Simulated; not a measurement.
Data:

```xyz
10
Lattice="-2.7237 2.7237 3.9521 2.7237 -2.7237 3.9521 2.7237 2.7237 -3.9521" Properties=species:S:1:pos:R:3 pbc="T T T"
Sr     0.0000     2.7237     1.9760
Sr     2.7237     0.0000     1.9760
Zr     0.0000     0.0000     0.0000
Zr     0.0000     0.0000     3.9521
O      3.6890     0.9654     0.0000
O     -0.9654     1.7583     3.9521
O      1.7583     0.9654     3.9521
O      0.9654     1.7583     0.0000
O      0.0000     0.0000     1.9760
O      0.0000     0.0000     5.9281
```

No spin polarisation.

All numbers come from PBEsol, PAW, 420 eV (no spin-orbit coupling). Settings: 8×8×8 k-points, 0.05 eV Fermi–Dirac smearing.

**Question.** What is the computed band gap?

**Answer.** 3.97 eV.

**Question.** Predict the smallest direct gap.

**Answer.** 4.00 eV.

**Question.** Predict the gap character.

**Answer.** Indirect, M → Γ.

The cells carry an imposed strain or load. No phonon test of stability was made. The cell was made from SrZrO3 (space group I4/mcm, No. 140; a cell from a computed database, its experimental status unchecked) by this change: isotropic strain −5.04 %.
